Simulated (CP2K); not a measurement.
Worked example: self-consistent single point of the (001) slab of Hf (cut from a parent of space group no. 194; 2 atoms in the cell) in CP2K.

Method of the run: PBE, GPW, DZVP-MOLOPT-SR-GTH basis, GTH-PBE potentials (GTH_POTENTIALS) run with CP2K 2026.2.

The change in words: vacuum of 6 angstrom (first run: 14 Å). Reference geometry:
```
CELL_PARAMETERS angstrom
      3.20595     0.00000     0.00000
     -1.60298     2.77643     0.00000
      0.00000     0.00000    16.53760
ATOMIC_POSITIONS crystal
  Hf 0.66667 0.33333 0.42328
  Hf 0.33333 0.66667 0.57672
```

Reference input (self-consistent single point, DFT PBE, GPW, DZVP-MOLOPT-SR-GTH basis, GTH-PBE potentials (GTH_POTENTIALS)): CUTOFF = 500 Ry; REL_CUTOFF = 40 Ry; SMEAR/METHOD = FERMI_DIRAC; ELECTRONIC_TEMPERATURE = 1160.45 K; KPOINTS/SCHEME = MONKHORST-PACK 6 6 1; GAMMA_CENTERED = T; XC_FUNCTIONAL = PBE; Hf/BASIS_SET = DZVP-MOLOPT-SR-GTH-q12; Hf/POTENTIAL = GTH-PBE-q12; METHOD = GPW; EPS_DEFAULT = 1e-10; NGRIDS = 5. This run's input differs from it in these lines:

```diff
@@ -66,3 +66,3 @@
       B -1.60297500 2.77643400 0.00000000
-      C 0.00000000 0.00000000 16.53759600
+      C 0.00000000 0.00000000 8.53759500
       PERIODIC XYZ
@@ -71,4 +71,4 @@
       SCALED
-      Hf       0.66666700     0.33333300     0.42327800
-      Hf       0.33333300     0.66666700     0.57672200
+      Hf       0.66666700     0.33333300     0.35138700
+      Hf       0.33333300     0.66666700     0.64861300
     &END COORD
```

The program printed (abridged):

```
 SCF WAVEFUNCTION OPTIMIZATION

  Step     Update method      Time    Convergence         Total energy    Change
     1 NoMix/Diag. 0.20E+00      -     2.09183769       -98.6600162931 -9.87E+01
     2 Broy./Diag. 0.20E+00      -     0.00985575       -99.1928019053 -5.33E-01
     3 Broy./Diag. 0.20E+00      -     0.04857540       -98.6103349974  5.82E-01
     4 Broy./Diag. 0.20E+00      -     0.00262060       -98.4362359697  1.74E-01
     5 Broy./Diag. 0.20E+00      -     0.00642757       -98.4317153742  4.52E-03
     6 Broy./Diag. 0.20E+00      -     0.00055478       -98.4181270210  1.36E-02
   [... 4 lines left out ...]
    11 Broy./Diag. 0.20E+00      -     0.00008235       -98.4067462292 -8.57E-06
    12 Broy./Diag. 0.20E+00      -     0.00000560       -98.4064241799  3.22E-04
    13 Broy./Diag. 0.20E+00      -     0.00000774       -98.4064437866 -1.96E-05
    14 Broy./Diag. 0.20E+00      -     0.00000052       -98.4063962511  4.75E-05
  *** SCF run converged in    14 steps ***

  Overlap energy of the core charge distribution:               0.00000000000771
  Self energy of the core charge distribution:               -145.07732148370874
  Core Hamiltonian energy:                                     30.85270196410885
  Hartree energy:                                              27.86167427300856
  Exchange-correlation energy:                                -12.03779781352572
  Electronic entropic energy:                                  -0.00565319022142
  Fermi energy:                                                 0.17380888176487

  Total energy:                                               -98.40639625114807
  Total energy (extrapolated to T->0):                        -98.40356965603736

                     Mulliken Population Analysis

   [... lines left out ...]

 STRESS| Analytical stress tensor [bar]
 STRESS|                        x                   y                   z
 STRESS|      x       -3.51641748952E+04  -4.11764840882E+00   1.12650445497E-01
 STRESS|      y       -4.11764840882E+00  -3.51688832043E+04  -5.93025968563E-02
 STRESS|      z        1.12650445497E-01  -5.93025968563E-02  -6.03906201743E+04
 STRESS| 1/3 Trace                                            -4.35745594246E+04
```

The run converged in 14 iterations. Against the reference run the free energy goes down by 19.6 meV/atom and the largest force goes from 1.116 to 0.853 eV/Å.

The starting cell has typed, rounded lattice constants, without a prior relaxation at this level. The slab is cut from that crystal, and its faces are unrelaxed. Its lattice was rescaled by up to half a per cent. Values carry the incompleteness of an atom-centred basis.
